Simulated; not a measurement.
## epsilon TaN: the defect Si on the Ta site (Si_Ta)

The numbers are results of PBE, PAW (plane waves to 420 eV), not measurements. Details: 72-site cell; 4×4×4 Γ-centred k-points; start: the Ta(1,3-fold) site; no spin–orbit coupling; finite-size errors of tenths of an eV; the relaxation kept the symmetry of the starting site; flagged in the runs: a host that isn't quite at rest in this cell.

Neighbours after relaxation, in Å: of the Si atom: N 1.88, N 1.88, N 1.88, Ta 2.93, Ta 2.93.

Formation energies E_f are those of the neutral cell. Chemical conditions: N-rich (Δμ(Ta) = -1.66 eV, Δμ(Si) = -1.59 eV, bounded by Ta3N5 (Cmcm), beta Si3N4; only phases computed here count, gases as isolated molecules at 0 K); Ta-rich (Δμ(Ta) = -0.41 eV, Δμ(Si) = -0.86 eV, bounded by Ta2N (P-31m), Ta2Si (I4/mcm); only phases computed here count, gases as isolated molecules at 0 K). Reference phases: Si: silicon, Ta: bcc Ta.

```tsv
charge	moment (μB)	point group	largest move off a lattice site (Å)	E_f, N-rich (eV)	E_f, Ta-rich (eV)
0	not spin-polarised	D3h	0.17	2.77	3.29
```

Point groups are those of the whole cell at tolerances of 0.03 and 0.1 Å ("near" where only the looser one holds); none is given for unsettled states.

Flagged in the runs: a host that isn't quite at rest in this cell.

All states together cost very roughly 28 core-minutes.
